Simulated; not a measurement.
CaS in the rock salt type, held in plane at the (001) lattices of the compounds named (all taken in the rock salt type too, also where another phase is the stable one, as for CdS) and relaxed along the normal at PBE; compressive side. Left out are strains over 5 %, unequal in-plane strains and gaps under 0.1 eV.

Computed with PBE (plane waves to 420 eV, PAW). Spin–orbit coupling is left out; PBE gaps are too small against experiment.

```json
[
 {"in-plane lattice of": "ScAs", "in-plane strain (%)": "-3.980", "PBE gap (eV)": "2.20"},
 {"in-plane lattice of": "CdS", "in-plane strain (%)": "-3.790", "PBE gap (eV)": "2.21"},
 {"in-plane lattice of": "MgSe", "in-plane strain (%)": "-3.570", "PBE gap (eV)": "2.22"},
 {"in-plane lattice of": "LiBr", "in-plane strain (%)": "-3.530", "PBE gap (eV)": "2.22"},
 {"in-plane lattice of": "BaO", "in-plane strain (%)": "-2.420", "PBE gap (eV)": "2.28"}
]
```

Question: Does y = a + b x describe these rows, with x the second column and y the third?

Answer: Yes, within the rounding: the gap shrinks steadily as the compression grows, by 0.08 eV over these rows. Four of the five rows lie close together in strain, so they test the straight line only weakly.
